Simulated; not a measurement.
Take Mg₂Si (space group Fm-3m, No. 225; a = 6.365 Å) as the base. Axes: x, y, z lie along the cube axes.

Structures relaxed with PBE, PAW, 420 eV (without spin-orbit coupling).

Base:

Simulated powder pattern, Cu Kα1, λ = 1.54056 Å (kinematic, ideal powder, no thermal factors, no anomalous dispersion; the 14 strongest lines at most, above 2 %, up to 2θ = 90°):

```tsv
2θ (°)	I/Imax (%)	hkl
24.20	36	(111)
28.01	11	(200)
40.03	100	(220)
47.33	15	(311)
49.57	3.0	(222)
57.91	16	(400)
63.68	6.2	(331)
65.53	3.4	(420)
72.72	32	(422)
77.93	4.7	(511)
86.41	9.7	(440)
```

After one change:

Simulated powder pattern, Cu Kα1, λ = 1.54056 Å (kinematic, ideal powder, no thermal factors, no anomalous dispersion; the 14 strongest lines at most, above 2 %, up to 2θ = 90°):

```tsv
2θ (°)	I/Imax (%)
24.28	36
28.11	11
40.18	100
47.50	15
49.75	3.0
58.12	16
63.92	6.2
65.79	3.4
73.01	31
78.25	4.7
86.78	9.7
```

### Question
Which change produced these results?
A) isotropic strain −3.79 %
B) isotropic strain −0.34 %
C) tensor shear ε_xy = −0.46 %
D) uniaxial stress, 5 GPa tension along x

### Answer
B, isotropic strain −0.34 %. Its volume per atom is 21.27 Å³ against 21.49 Å³, and its space group is Fm-3m (No. 225).

Beyond what the load breaks, stability against distortions was not tested.
